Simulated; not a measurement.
Consider this model of amorphous Ge₁₂Sb₁₂Te₃₀Sc₃.

```
ScGe4Sb4Te10
1.0
   11.83189    -0.43255     0.14080
   -0.43255    11.36211     0.03830
    0.14080     0.03830    12.52954
Ge Sb Te Sc
12 12 30 3
Direct
  0.69100   0.97737   0.06064
  0.99883   0.48186   0.72964
  0.75879   0.62963   0.46379
  0.48238   0.88185   0.54003
  0.47507   0.47969   0.23791
  0.32790   0.00028   0.07313
  0.34030   0.17910   0.80955
  0.22212   0.63226   0.51758
  0.54755   0.77992   0.09862
  0.91110   0.87124   0.34540
  0.16305   0.95187   0.36383
  0.53437   0.16616   0.26970
  0.02477   0.33797   0.90079
  0.93593   0.81676   0.71892
  0.40780   0.46642   0.03147
  0.48467   0.70574   0.30371
  0.74567   0.17875   0.67611
  0.48938   0.36071   0.57810
  0.88543   0.20894   0.22778
  0.98358   0.05546   0.05459
  0.12790   0.40165   0.56507
  0.72575   0.39413   0.49495
  0.44279   0.92301   0.75503
  0.06399   0.16996   0.69901
  0.57377   0.11732   0.51866
  0.11468   0.67413   0.79376
  0.52266   0.14930   0.04889
  0.37859   0.96299   0.28187
  0.09034   0.52188   0.04943
  0.97728   0.69325   0.49563
  0.67617   0.38454   0.25717
  0.91446   0.02934   0.56982
  0.64012   0.59063   0.00446
  0.71619   0.01791   0.29106
  0.20179   0.20099   0.06237
  0.35645   0.31879   0.35332
  0.79843   0.31416   0.99256
  0.23828   0.63751   0.29427
  0.07379   0.86400   0.17277
  0.85836   0.75525   0.98169
  0.34451   0.70874   0.02019
  0.08286   0.17405   0.35645
  0.09597   0.97738   0.84744
  0.68694   0.98250   0.82496
  0.76083   0.70231   0.25990
  0.28403   0.12229   0.59061
  0.69892   0.81285   0.57905
  0.96787   0.45580   0.32093
  0.55268   0.30992   0.79433
  0.21864   0.86970   0.63629
  0.45324   0.61609   0.55291
  0.78029   0.51762   0.72322
  0.44533   0.67659   0.78922
  0.25922   0.40220   0.76309
  0.85408   0.52371   0.11591
  0.69902   0.73319   0.80395
  0.17233   0.38372   0.22686
```

All values below come from PBE-D3(BJ), scalar-relativistic without spin-orbit coupling, PAW (unnamed code default set, large-core Te) (plane waves to 420 eV). Neutral PBE cell, which sets geometry, pressure and energy: sampling: a 2×2×2 Γ-centred mesh; Fermi-Dirac width 0.05 eV; collinear spin, started from a total moment of 1 μB.

Preparation: random packing, a CHGNet melt and quench, and a DFT relaxation. The hot cell started wider than the set density and was brought back towards it in steps. It is the lowest in DFT energy of 3 quenches. It is a model cell: composition and starting density were chosen by hand, and all elements were melted together. The geometry includes D3(BJ) dispersion. Its density started from a set value of 5.76 and ended at 6.22 g/cm³. The simulated quench (nominally 76 K/ps over its main leg) is rapid and tends to freeze in more defects than a deposited or slowly cooled glass has. A cell of this size samples the disorder only roughly. Volume and shape were free in the relaxation.

Task: Give the pressure and the spacing of the highest filled and lowest empty levels.

Result: 
Pressure on a 2×2×2 Γ-centred mesh: 0.14 GPa
Largest force and stress component on that mesh (the relaxation ran on one k-point at (1/4, 1/4, 1/4)): 0.21 eV/Å and 0.4 GPa
Gap on a 2×2×2 Γ-centred mesh (PBE): none (the band that holds the odd electron is half filled and spans 0.15 eV over the mesh)
Net moment: 0.00 μB

The cell has an odd number of electrons (561 in the calculation), so with no net moment and equal filling of both spins, levels at the Fermi energy have to be partly filled. A closed spacing in one fast-quenched cell at PBE doesn't show the material to be a metal.

Neighbours within Ge-Ge 2.85 Å, Ge-Sb 3.02 Å, Ge-Te 3.18 Å, Ge-Sc 3.19 Å, Sb-Sb 3.38 Å, Sb-Te 3.42 Å, Sb-Sc 3.40 Å, Te-Te 3.31 Å, Te-Sc 3.39 Å, Sc-Sc 3.74 Å count as bonded.
